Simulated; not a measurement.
Data:

```
CELL_PARAMETERS angstrom
      0.02542     3.20136     3.20136
      3.20136     0.02542     3.20136
      3.20136     3.20136     0.02542
ATOMIC_POSITIONS crystal
  Mg 0.75032 0.75032 0.75032
  Mg 0.24968 0.24968 0.24968
  Ge 0.00000 0.00000 0.00000
```

These are PBEsol with spin-orbit coupling, rigid bands (plane waves, PAW) values and carry that method's errors. Condition of this run: uniaxial stress along [111] of -1 GPa (compression positive) (the target of the relaxation). How the cell was made: cell and atoms relaxed with PBEsol, then loaded as said.

### Question
Is this a good metal at this level?

### Answer
No. No gap is resolved, and few carriers conduct, as in a semimetal or a zero-gap semiconductor. N(E_F) = 0.040 states/eV a cell at 300 K and the Drude plasma energy along each cubic axis is 0.28 eV, more than ten times under that of a simple or noble metal. Real Mg2Ge is a semiconductor, whose gap PBEsol underestimates.
